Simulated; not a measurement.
Base system: CaMg$_{2}$Bi$_{2}$ (space group P-3m1, No. 164; a = 4.735 Å, c = 7.598 Å). Axes: x lies along a and z along c of the hexagonal cell.

The values are results of PBEsol, PAW, 420 eV (no spin-orbit coupling), not measurements.

The change: every lattice vector is shortened by 0.51 %, atoms relaxed at fixed cell.

Question: Predict the stress tensor and what it implies for the stiffness.

Answer: Stress of the strained cell less that of the base (GPa, compression positive):
```
   0.63    0.00    0.00
   0.00    0.63    0.00
   0.00    0.00    0.55
```

Then B = −ΔP/(ΔV/V₀) with ΔV/V₀ = -0.0152 gives secant stiffness values (nonlinear terms included at this strain): B (at held cell shape, above the free-shape value) ≈ 40 GPa.

Whether these cells are dynamically stable was not tested.
